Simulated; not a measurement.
Start from MgSe in the rock salt structure (space group Fm-3m, No. 225; a = 5.508 Å). Axes: x, y, z lie along the cube axes.

Method: PBE, PAW, 420 eV (no SOC).

Strains are applied to the cell and any free atomic positions relax.

One change was made to it. Results:

| quantity | base | after |
|---|---|---|
| valley order (the lowest conduction-band minima on the path, energy above the VBM, named in the base's zone) | X along ⟨100⟩ 1.77 eV; Γ 2.40 eV | X along [100] 1.71 eV; X along [001] 1.75 eV; Γ 2.31 eV |
| electron mass | 0.48 mₑ along k, 0.24 mₑ across (at X) | 0.47 mₑ along k, 0.24 mₑ across (at X) |
| pressure (mean of the normal stresses, compression positive) | 0.01 GPa | -0.57 GPa |
| smallest direct gap | 2.40 eV | 2.31 eV |

### Question
Which change produced these results?
(A) uniaxial strain ε_zz = +0.50 %
(B) uniaxial strain ε_zz = +1.00 %
(C) uniaxial strain ε_zz = −0.50 %

### Answer
B, uniaxial strain ε_zz = +1.00 %. For comparison, the valley order in the other runs: uniaxial strain ε_zz = −0.50 % gives X along [001] 1.76 eV; X along [100] 1.78 eV; Γ 2.43 eV; uniaxial strain ε_zz = +0.50 % gives X along [100] 1.74 eV; X along [001] 1.76 eV; Γ 2.35 eV.

Effective masses come from finite differences of ±0.01 Å⁻¹. Along k means along the line from Γ to the band edge. Stability against distortions was not tested.
